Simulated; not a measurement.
Consider BAs in the zinc blende structure (space group F-43m, No. 216; a = 4.768 Å).

Perturbation: cell and atoms relaxed at a pressure of 15 GPa.

Levels (PAW): PBEsol (420 eV, without spin-orbit coupling); PBEsol+SOC (420 eV, spin-orbit coupling included).

The geometry is relaxed with PBEsol.

| Item | Result |
|---|---|
| PBEsol band gap | 0.99 eV |
| PBEsol smallest direct gap | 3.37 eV |

Problem. Predict the hole mass, band gap and smallest direct gap from PBEsol+SOC.

Solution. The hole mass (degenerate bands, along [100]) is 0.22, 0.25 mₑ (at Γ); the band gap drops by 0.06 eV, from 0.99 eV to 0.93 eV; the smallest direct gap shrinks by 0.22 eV, from 3.37 eV to 3.15 eV. The threefold valence maximum splits by Δso ≈ 0.20 eV.

Single points use the geometry relaxed with PBEsol. Differences between runs with and without spin-orbit coupling are approximate. Load acts through the strain it causes; cell and atoms are relaxed under it. Masses are band curvatures over ±0.01 Å⁻¹ around the edge. Whether these cells are dynamically stable was not tested. No other phases were tried under pressure.
